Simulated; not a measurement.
# Cs2AgBiBr6: response to strain

The reference is Cs2AgBiBr6 (space group Fm-3m, No. 225; a = 11.1874 Å).

Strains are applied to the cell and any free atomic positions relax.

Calculations: PBEsol/PAW, no spin-orbit coupling.

Notes on the quantities. energy relative to the base: free energy F.

| isotropic strain (%) | energy relative to the base (meV/atom) |
|---|---|
| 0 | 0.0 |
| 0.75 | 1.4 |
| 1.5 | 5.5 |
| 2.25 | ? |
| 3 | 20.6 |

Question: Fit ΔE = Aε² + Bε³ (ε in %) to the rows shown and predict the withheld row.

Answer: Least squares on the printed values gives A = 2.59 and B = -0.10 meV/atom (largest residual 0.0 meV/atom); this predicts 12.0 meV/atom, and the run gives 12.0 meV/atom, in agreement.

Stability against distortions was not tested.
